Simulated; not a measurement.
Subject: the energy of one form of C over another. The value is E(A) − E(B), in meV per atom.

A: C (T-carbon, Fd-3m: diamond with each atom replaced by a tetrahedron of four), 8 atoms in the cell, k-point mesh 8×8×8 on the run's own vectors.
```yaml
crystal:
  lattice:
    - [0.00000, 3.75671, 3.75671]
    - [3.75671, 0.00000, 3.75671]
    - [3.75671, 3.75671, 0.00000]
  atoms:
    - { symbol: C, position: [0.07054, 0.07054, 0.07054] }
    - { symbol: C, position: [0.17946, 0.17946, 0.17946] }
    - { symbol: C, position: [0.07054, 0.07054, 0.78839] }
    - { symbol: C, position: [0.17946, 0.17946, 0.46161] }
    - { symbol: C, position: [0.46161, 0.17946, 0.17946] }
    - { symbol: C, position: [0.78839, 0.07054, 0.07054] }
    - { symbol: C, position: [0.17946, 0.46161, 0.17946] }
    - { symbol: C, position: [0.07054, 0.78839, 0.07054] }
```

B: C (diamond, Fd-3m), 2 atoms in the cell, k-point mesh 16×16×16 on the run's own vectors.
```xyz
2
Lattice="0.0000 1.7858 1.7858 1.7858 0.0000 1.7858 1.7858 1.7858 0.0000" Properties=species:S:1:pos:R:3 pbc="T T T"
C      0.8929     0.8929     0.8929
C      0.0000     0.0000     0.0000
```

All numbers come from an electronic-structure code, plane waves with PAW, the program's default PAW set, cutoff 420 eV, 500 eV for r2SCAN. The structures are at rest with PBE; other levels are single points on them. HSE06 runs on coarser k-point meshes, mended by the PBE difference between the two meshes. Neutral cells; Fermi-Dirac smearing of at most 0.05 eV in the solids, energies taken to zero width. The lattices are those relaxed with PBE, so at other levels the solids can be strained, which adds to the spread. A dispersion term (D3(BJ), or D4 for r2SCAN) was computed beside these levels and is taken off wherever the name lacks it. Nuclei at rest; no vibrational terms. Cells are local rest points, mostly with their start's symmetry. No phonons were computed, so the higher form may be unstable once its symmetry is let go.

Problem. Predict the value from HSE06.

Solution. 1285 meV/atom for A less B, so C (diamond, Fd-3m) (B) lies lower.

Problem. How does the value move with the functional?

Solution. 
```tsv
Level	value (meV/atom)	less HSE06
PBE	1171	-114
r2SCAN	1298	13
```

The levels span 127 meV/atom, from PBE (1171) to r2SCAN (1298).
